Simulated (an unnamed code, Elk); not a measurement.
An Elk input for a self-consistent single point of HgS (F-43m, 2 atoms in the cell) (DFT, PBE, spin-orbit coupling in second variation, all-electron FP-LAPW, Elk's shipped species files, APW+lo basis with extra local orbitals):

```
tasks
  0

xctype
  20

spinorb
  .true.

rgkmax
  7.5

gmaxvr
  16.0

nxlo
  2

lorbcnd
  .true.

rmtscf
  0.9

lmaxi
  3

nempty
  10

swidth
  0.00183747

maxscl
  100

avec
    0.0000000000    5.5248694384    5.5248694384
    5.5248694384    0.0000000000    5.5248694384
    5.5248694384    5.5248694384    0.0000000000

atoms
  2
  'Hg.in'
  1
  0.0000000000  0.0000000000  0.0000000000    0.0 0.0 0.0
  'S.in'
  1
  0.2500000000  0.2500000000  0.2500000000    0.0 0.0 0.0

ngridk
  13 13 13
```

Write the same calculation as an input for the unnamed code.

This is the input that was run; spellings and numerical settings could be chosen otherwise.

Unnamed-code input:
```yaml
# HgS
crystal:
  lattice:
    - [0.000000, 2.923635, 2.923635]
    - [2.923635, 0.000000, 2.923635]
    - [2.923635, 2.923635, 0.000000]
  atoms:
    - { symbol: Hg, position: [0.000000, 0.000000, 0.000000] }
    - { symbol: S, position: [0.250000, 0.250000, 0.250000] }
kpoints:
  mp_grid: { grid: [13, 13, 13] }
hamiltonian:
  xc: pbe
  pseudopotentials: { kind: paw }
magnetization:
  noncollinear: true
  spin_orbit: true
scf:
  occupations: { method: fermi_dirac, width: 0.05 eV }
output:
  forces: true
  eigenvalues: true
  stress: true
```

Basis, cutoffs, solver keys and any potentials are the target program's own. This input uses DFT, PBE with spin-orbit coupling, plane waves, PAW files. Both were run: size of the net moment 0.00 μB/atom in Elk and 0.00 in the unnamed code.

On the unnamed code: the starting cell comes from a database of computed structures (which also holds hypothetical and non-ambient phases and stackings), without a prior relaxation at this level. Its lattice was rescaled by a random factor within 2.5 % of one. With a pressure of about 4 GPa the cell is away from its equilibrium volume at this level. A gap is left out here, as mesh or smearing make it unsure.

On Elk: the starting cell comes from a database of computed structures (which also holds hypothetical and non-ambient phases and stackings), without a prior relaxation at this level. Its lattice was rescaled by a random factor within 2.5 % of one. Values depend on the basis (sphere radii, cutoffs, local orbitals), which need not be converged. The run gives no clean gap (levels at the Fermi energy touch, overlap or are partly filled at this smearing), which alone does not show that the compound is a metal.
